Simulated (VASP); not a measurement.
Mg2Si: energy against the displacement of an atom

Mg2Si (antifluorite, Fm-3m, 21.052 Å³/atom and stress up to 0.08 GPa in the relaxed cell, cube axes along x, y and z) under a displacement u of the Si atom at (0.000, 0.000, 0.000) Å, one of 3 atoms in the cell, and of all its periodic images, along (1, 1, 1). PBEsol in VASP (plane waves, PAW), 480 eV, 8×8×8 Γ-centred mesh, Gaussian smearing 0.05 eV; the cell and the other atoms are held.

Here q stands for square of the displacement and y for E less E0.

| square of the displacement (Å²) | E less E0 (meV/cell) |
|---|---|
| 0.0000 | 0.0 |
| 0.0004 | 1.0 |
| 0.0016 | 4.2 |
| 0.0049 | 12.9 |
| 0.0324 | ? |

Taking a straight line for y over the 4 complete rows: Means: q 0.0017250, y 4.53. About the means, the sum of products is 0.039108 and the sum of squares of q is 1.4827e-5; the slope is their ratio. Least squares gives y = -0.02 + 2637·q. Residuals (row less fit): 0.02, -0.03, 0.00, 0.00; standard error 0.03 (degrees of freedom: 2). The Si site is a centre of inversion, so the energy is the same for u and −u. Twice the slope is the force constant of this zone-centre displacement, 5.27 ± 0.01 eV/Å².

Question: Predict the withheld y at q = 0.0324 from the fit, and compare with the calculation.

Answer: y = -0.02 + 2637 × 0.0324 = 85.42 meV/cell. The calculation gives 87.2 meV/cell, 1.78 meV/cell above the prediction (2.0 % of the range of y in the table). The row lies outside the fitted rows, so this is an extrapolation. The scatter of the fitted rows lies at the last printed digit.

A polynomial of degree 2 through the 6 other runs of the series gives 87.2 there, so most of the miss is curvature that the fit leaves out. Rows are the converged runs of the series near zero and its far end, less any whose ions stayed unrelaxed beside relaxed ones; series whose fitted rows scatter by over a few per cent of the range, as at a crossing or softening among them, aren't shown in this form. Most that stay on the fit to the last digits aren't either.
